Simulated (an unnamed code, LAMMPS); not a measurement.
Crystalline C (diamond), 1000 atoms, one frame of classical dynamics at 1500 K, cell scaled from the potential's lattice parameter to the PBE one and held

Cell 17.86 × 17.86 × 17.86 Å, C1000, 1000 atoms. Prepared with Erhart-Albe potential (SiC_Erhart-Albe.tersoff) run with LAMMPS: 30 ps at 1500 K at fixed volume, last frame. 

Reference forces: PBE, support functions at accuracy medium on the grid of 420 eV (unnamed code), root mean square 1.989 eV/Å, around 110 core-minutes (rough). Code of the cheap level: LAMMPS.

| level | force error, rms (eV/Å) | slope of its forces against PBE's |
|---|---|---|
| classical potential, Erhart-Albe potential (SiC_Erhart-Albe.tersoff) | ? | 1.46 |

Fill in the missing entries.


- classical potential, Erhart-Albe potential (SiC_Erhart-Albe.tersoff), force error, rms (eV/Å): 1.009
